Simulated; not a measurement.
# rock-salt TiN (1 1 0) on diamond (0 0 1) (film strained to the substrate, faces as cut)

A periodic stack without vacuum, rock-salt TiN (1 1 0) on diamond (0 0 1) (film strained to the substrate, faces as cut): substrate slab C96, film N18Ti18, surface cells [[-3, 0], [-2, -2]] and [[-1, 2], [-1, -1]], film strained by -2.9 and +3.0 %, faces C/C and NTi/NTi as cut (like faces can put a slab off its formula).

The start was prepared with a machine-learned potential, and the result is one local minimum, with the in-plane cell held and forces under 0.04 eV/Å; the film can end far from its bulk form.

Level of theory: PBE (plane waves to 420 eV, PAW). Scalar-relativistic, without spin–orbit coupling; the runs are not spin-polarised; PBE gaps are too small against experiment. Its k-point mesh 4×5×1, Fermi–Dirac width 0.05 eV.

- interface area: 38.3 Å²
- period: 24.07 Å
- gaps between the outermost planes at the two interfaces: 1.36 and 1.44 Å
- C–Ti contacts across the interfaces within 1.22 times the sum of covalent radii: 26, mean 2.41 Å
- C–N contacts across the interfaces within 1.22 times the sum of covalent radii: 3, mean 1.51 Å
- hole barrier (PBE): 0.68 eV
- electron barrier (PBE): 3.45 eV

```
Ti3C16N3
1.0
    7.56978     0.00003    -0.31667
    0.00034     5.05093     0.00871
   -1.45819    -0.16898    24.15099
C N Ti
96 18 18
Direct
  0.59443   0.50086   0.06866
  0.26536   0.51508   0.06892
  0.59472   0.03136   0.06614
  0.93023   0.51521   0.06731
  0.26356   0.01541   0.06643
  0.92995   0.01544   0.06655
  0.41657   0.43889   0.03304
  0.09000   0.60676   0.03781
  0.41577   0.09933   0.03017
  0.75311   0.42161   0.03778
  0.08941   0.91174   0.03387
  0.75129   0.11817   0.03413
  0.78933   0.26497   0.14271
  0.45175   0.26542   0.14331
  0.78399   0.76738   0.14169
  0.12205   0.26614   0.14345
  0.45780   0.76837   0.14227
  0.12082   0.76856   0.14160
  0.60680   0.26368   0.10838
  0.26836   0.26448   0.10554
  0.60724   0.76720   0.10198
  0.95257   0.26559   0.10531
  0.28648   0.76795   0.10558
  0.93189   0.76663   0.10475
  0.64517   0.51792   0.21665
  0.31178   0.52053   0.21668
  0.64529   0.01914   0.21684
  0.97821   0.52004   0.21646
  0.31175   0.01698   0.21687
  0.97831   0.01707   0.21666
  0.46656   0.51832   0.17966
  0.13316   0.51978   0.17942
  0.46665   0.01717   0.17998
  0.79921   0.51767   0.17924
  0.13311   0.01618   0.17970
  0.79946   0.01694   0.17953
  0.83600   0.27061   0.29084
  0.50247   0.27066   0.29083
  0.83590   0.77031   0.29091
  0.16912   0.27064   0.29079
  0.50261   0.77039   0.29093
  0.16917   0.77026   0.29102
  0.65735   0.26967   0.25386
  0.32373   0.26975   0.25366
  0.65729   0.76935   0.25377
  0.99032   0.26964   0.25355
  0.32381   0.76949   0.25402
  0.99043   0.76936   0.25386
  0.69318   0.52225   0.36492
  0.36025   0.52236   0.36525
  0.69324   0.02256   0.36507
  0.02662   0.52207   0.36525
  0.36018   0.02260   0.36499
  0.02655   0.02229   0.36499
  0.51455   0.52135   0.32797
  0.18128   0.52124   0.32812
  0.51466   0.02161   0.32793
  0.84804   0.52127   0.32798
  0.18122   0.02153   0.32793
  0.84793   0.02150   0.32794
  0.88335   0.27382   0.43928
  0.55140   0.27440   0.43946
  0.88316   0.77396   0.43910
  0.21768   0.27286   0.43934
  0.55152   0.77455   0.43931
  0.21771   0.77574   0.43917
  0.70529   0.27432   0.40213
  0.37241   0.27226   0.40229
  0.70520   0.77242   0.40199
  0.03857   0.27180   0.40228
  0.37241   0.77473   0.40219
  0.03856   0.77421   0.40216
  0.74132   0.52497   0.51167
  0.40090   0.52578   0.51384
  0.74293   0.02432   0.51673
  0.08225   0.52955   0.51314
  0.41893   0.02525   0.51337
  0.06373   0.02698   0.51281
  0.56139   0.52606   0.47636
  0.22954   0.52602   0.47560
  0.56688   0.02492   0.47680
  0.89756   0.52560   0.47605
  0.22975   0.02452   0.47689
  0.89213   0.02380   0.47649
  0.93394   0.35971   0.58645
  0.59724   0.33666   0.58697
  0.93558   0.70854   0.58721
  0.26240   0.18859   0.57991
  0.60004   0.68717   0.58711
  0.26048   0.88527   0.58321
  0.75570   0.28789   0.55186
  0.42009   0.27583   0.55081
  0.75386   0.76121   0.55258
  0.08501   0.28065   0.54977
  0.42247   0.77707   0.55199
  0.08745   0.78076   0.55141
  0.61453   0.20637   0.64361
  0.95952   0.82444   0.64531
  0.30082   0.51106   0.66041
  0.31391   0.00927   0.71439
  0.64621   0.67889   0.71482
  0.98297   0.33860   0.71401
  0.33590   0.51043   0.77767
  0.66938   0.17627   0.77595
  0.00180   0.84525   0.77510
  0.02399   0.34599   0.83770
  0.35603   0.01358   0.84036
  0.68593   0.68123   0.83825
  0.04460   0.84611   0.90117
  0.37821   0.51589   0.90330
  0.70792   0.18271   0.90100
  0.73704   0.68920   0.95521
  0.05137   0.33941   0.95613
  0.39670   0.01129   0.97047
  0.48239   0.34531   0.71354
  0.81264   0.01142   0.71216
  0.14943   0.66437   0.71343
  0.45525   0.82597   0.65480
  0.79746   0.50715   0.65850
  0.13767   0.16899   0.65284
  0.18815   0.68042   0.83951
  0.52366   0.34435   0.83886
  0.85691   0.01278   0.83728
  0.16798   0.18062   0.77639
  0.50055   0.84478   0.77662
  0.83272   0.51453   0.77579
  0.89716   0.01691   0.95977
  0.21727   0.67187   0.96399
  0.58085   0.36213   0.96443
  0.87838   0.51407   0.90002
  0.20847   0.18728   0.90455
  0.54503   0.84143   0.90615
```
